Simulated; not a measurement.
A 32-atom cell of Zn(O,S) started in the wurtzite structure, site fractions O 0.750, S 0.250, short-range order +0.06 in the first shell of the mixed sites (0 is random, a negative value favours unlike neighbours), space group P1 at the end. The mixed sublattice has 16 sites.

The mixing enthalpy is taken against the end members in the wurtzite type (which need not be the stable form of ZnS), relaxed in the same cell and mesh.

Computed with PBE (plane waves to 420 eV, PAW). Spin–orbit coupling is left out; PBE gaps are too small against experiment. Its k-point mesh 4×4×2, Fermi–Dirac width 0.01 eV.

```json
[
 {"cell": "ZnO", "energy at zero smearing (eV)": "-62189.539", "PBE gap (eV)": "0.743"},
 {"cell": "ZnS", "energy at zero smearing (eV)": "-67563.657", "PBE gap (eV)": "2.081"},
 {"cell": "Zn4O3S", "energy at zero smearing (eV)": "-63530.470", "PBE gap (eV)": "0.089"}
]
```

Q: Work out the mixing enthalpy per mixed site and the interaction parameter Ω of a regular solution, and the gap bowing b.

A: With x = 4/16 of the second end member, ΔH = [-63530.470 − 12/16 × (-62189.539) − 4/16 × (-67563.657)] / 16 = 162 meV against the separate end members. Ω = ΔH / x(1 − x) = 866 meV. b = [0.750 × 0.743 + 0.250 × 2.081 − 0.089] / x(1 − x) = 5.3 eV, from this one cell.
